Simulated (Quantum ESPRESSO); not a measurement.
**A series of runs on TaAgO₃ (R-3c, 10 atoms in the cell)**

```
TaAgO3
1.0
    2.78783     1.60955     4.64445
   -2.78783     1.60955     4.64445
    0.00000    -3.21911     4.64445
Ta Ag O
2 2 6
Cartesian
  0.00000   0.00000   0.00000
  0.00000   0.00000   6.96667
  0.00000   0.00000  10.45001
  0.00000   0.00000   3.48334
  0.31519   1.60955   8.12778
 -0.31519  -1.60955   5.80556
 -1.55151  -0.53181   8.12778
  1.55151   0.53181   5.80556
  1.23632  -1.07774   8.12778
 -1.23632   1.07774   5.80556
```

Base run A: Quantum ESPRESSO with PBEsol, GBRV 1.5 ultrasoft (PBESOL) pseudopotentials, self-consistent single point.

Its settings: ecutwfc = 40 Ry; ecutrho = 320 Ry; occupations = smearing; smearing = gaussian; degauss = 0.00147 Ry; potentials = {Ta: ta_pbesol_v1.uspp.F.UPF, Ag: ag_pbesol_v1.4.uspp.F.UPF, O: o_pbesol_v1.2.uspp.F.UPF}; K_POINTS = automatic 3 3 3 0 0 0; conv_thr = 1e-10 Ry.

The starting cell comes from a database of computed structures (which also holds hypothetical and non-ambient phases and stackings), without a prior relaxation at this level. Spin-orbit coupling is off in runs A and C and on in B and D. In the base run, with a pressure of about -8 GPa the cell is away from its equilibrium volume at this level.

Absolute energies have different zeros for different potentials, functionals, Hubbard and dispersion terms and are not compared across them.

Run A gave: pressure (GPa) -8.20; largest force (eV/Å) 0.028; gap on the mesh (eV) 1.986.

Runs:
- B: ecutwfc: 40 Ry → 85 Ry; ecutrho: 320 Ry → default; pseudopotentials: {Ta: ta_pbesol_v1.uspp.F.UPF, Ag: ag_pbesol_v1.4.uspp.F.UPF, O: o_pbesol_v1.2.uspp.F.UPF} → {Ta: Ta.upf, Ag: Ag.upf, O: O.upf}; noncolin: default → true; lspinorb: default → true [PBEsol, spin-orbit coupling, PseudoDojo fully relativistic norm-conserving (PBESOL) pseudopotentials]
- C: ecutwfc: 40 Ry → 85 Ry; ecutrho: 320 Ry → default; pseudopotentials: {Ta: ta_pbesol_v1.uspp.F.UPF, Ag: ag_pbesol_v1.4.uspp.F.UPF, O: o_pbesol_v1.2.uspp.F.UPF} → {Ta: Ta.upf, Ag: Ag.upf, O: O.upf} [PBEsol, no spin-orbit coupling, same fully relativistic pseudopotentials as B, which the code averages over j; this is not the same as using files made scalar-relativistic]
- D: ecutwfc: 40 Ry → 85 Ry; ecutrho: 320 Ry → default; pseudopotentials: {Ta: ta_pbesol_v1.uspp.F.UPF, Ag: ag_pbesol_v1.4.uspp.F.UPF, O: o_pbesol_v1.2.uspp.F.UPF} → {Ta: Ta.upf, Ag: Ag.upf, O: O.upf}; noncolin: default → true; lspinorb: default → true; input_dft: default → pz [LDA (PZ), spin-orbit coupling, on PseudoDojo pseudopotentials made for PBE, not for LDA; the files differ from those of B and C despite the same names]

What does run C change against A?

The pressure goes from -8.20 to -9.51 GPa, the largest force goes from 0.028 to 0.038 eV/Å and the gap on the mesh goes from 1.986 to 2.064 eV.

What does run D change against A?

The pressure goes from -8.20 to -12.33 GPa, the largest force goes from 0.028 to 0.060 eV/Å and the gap on the mesh goes from 1.986 to 1.881 eV.

```json
[
 {"run": "A", "pressure (GPa)": "-8.20", "largest force (eV/Å)": "0.028", "gap on the mesh (eV)": "1.986"},
 {"run": "B", "pressure (GPa)": "-8.80", "largest force (eV/Å)": "0.011", "gap on the mesh (eV)": "1.944"},
 {"run": "C", "pressure (GPa)": "-9.51", "largest force (eV/Å)": "0.038", "gap on the mesh (eV)": "2.064"},
 {"run": "D", "pressure (GPa)": "-12.33", "largest force (eV/Å)": "0.060", "gap on the mesh (eV)": "1.881"}
]
```
